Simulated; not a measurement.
A free zigzag chain of Hf atoms, off equilibrium:

```xyz
2
Lattice="12.5000 0.0000 0.0000 0.0000 11.0000 0.0000 0.0000 0.0000 4.4200" Properties=species:S:1:pos:R:3 pbc="T T T"
Hf     5.5350     5.5000     0.0000
Hf     6.9650     5.5000     2.2100
```
Starting moments (μB, in the order of the record's atoms Hf Hf): 0.5 0.5.

These are PBE (plane waves to 420 eV, PAW) values and carry that method's errors. Mesh 1×1×68. Collinear spin, started with parallel moments, which were lost: the chain ended non-magnetic on relaxation. Isolated but for its images some 11 Å away. A hypothetical model. Values not marked SOC lack spin–orbit coupling. Fermi–Dirac width 0.02 eV.

### Question
What forces act on the atoms (eV/Å, in the order given)?

### Answer
```
atom      Fx     Fy     Fz
----  ------  -----  -----
Hf1    0.718  0.000  0.000
Hf2   -0.718  0.000  0.000
```
